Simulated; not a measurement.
# A computed series for LiOsO3: element substitutions

The reference is LiOsO3 (space group R3c, No. 161; a = 5.030 Å, c = 13.219 Å (hexagonal axes); a cell from a computed database, its experimental status unchecked).

Each row replaces one element on all its sites; cell and atoms are relaxed.

The values are results of PBEsol (PAW, scalar-relativistic without spin-orbit coupling), not measurements.

```csv
variant,band gap,density,space group,shortest interatomic distance
base,zero,8.43 g/cm³,R3c (No. 161),1.926 Å
O → F,0.84 eV,7.93 g/cm³,R-3c (No. 167),1.911 Å
Li → K,zero,7.95 g/cm³,Pm-3m (No. 221),1.935 Å
Li → Na,zero,8.01 g/cm³,R-3c (No. 167),1.928 Å
```

Spin-orbit coupling, missing from the scalar runs, can matter with Os. Stability against distortions was not tested. As relaxed here, LiOsF3 is a hypothetical phase, not in the database extracts checked. For KOsO3 and NaOsO3 in this form, whether it has been made was not checked. Starting moments died away, wholly or in part, for the base and Li → Na; another magnetic solution may exist. No Hubbard U is applied, and correlation can decide whether such a compound is a metal. The final runs are not spin-polarised. An odd electron count without spin: KOsO3.
